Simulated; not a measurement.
We look at the formation energy of SnSe (zinc blende, F-43m) from the elements. Reaction: Se (P3₁21) + Sn (white tin) → SnSe (zinc blende). The sign is products less reactants. The value is per atom of the solid.

SnSe (zinc blende, F-43m), 2 atoms in the cell; this is a structure built by hand that this text hasn't matched to a measured one; metallic (partly filled levels) with PBE, k-point mesh 10×10×10 on the run's own vectors.
```yaml
crystal:
  lattice:
    - [0.00000, 3.36753, 3.36753]
    - [3.36753, 0.00000, 3.36753]
    - [3.36753, 3.36753, 0.00000]
  atoms:
    - { symbol: Se, position: [0.75000, 0.75000, 0.75000] }
    - { symbol: Sn, position: [0.00000, 0.00000, 0.00000] }
```

Se (P3₁21), 3 atoms in the cell, k-point mesh 12×12×8 on the run's own vectors. Conventional cell: a = b = 4.0658 Å, c = 5.1310 Å, α = β = 90.00°, γ = 120.00°.

Sn (white tin, I4₁/amd), 2 atoms in the cell, k-point mesh 22×22×22 on the run's own vectors. Conventional cell: a = 5.8626 Å, b = 5.8626 Å, c = 3.1683 Å, α = 90.00°, β = 90.00°, γ = 90.00°.

All numbers come from an electronic-structure code, plane waves with PAW, the program's default PAW set, cutoff 420 eV, 500 eV for r2SCAN. The structures are at rest with PBE+D3(BJ); other levels are single points on them. HSE06 runs on coarser k-point meshes, mended by the PBE difference between the two meshes. Some cells are metallic or hold partly filled levels, where a hybrid on a coarse mesh is less sure. Neutral cells; Fermi-Dirac smearing of at most 0.10 eV in the solids, energies taken to zero width. The lattices are those relaxed with PBE+D3(BJ), so at other levels the solids can be strained, which adds to the spread. A dispersion term (D3(BJ), or D4 for r2SCAN) was computed beside these levels and is taken off wherever the name lacks it. Nuclei at rest; no vibrational terms. Spin-orbit coupling is left out. The state moves with the level: SnSe (zinc blende) is free of partly filled levels with HSE06 but metallic or partly filled with PBE.

Estimate the value that r2SCAN returns for this input.

-0.20 eV/atom, for Se (P3₁21) + Sn (white tin) → SnSe (zinc blende).

List the value at the remaining levels and say how far they part.


| Method | value (eV/atom) | less r2SCAN |
|---|---|---|
| PBE | -0.24 | -0.04 |
| PBE+D3(BJ) | -0.13 | 0.07 |
| HSE06 | -0.21 | -0.01 |

The levels span 0.11 eV/atom, from PBE (-0.24) to PBE+D3(BJ) (-0.13).
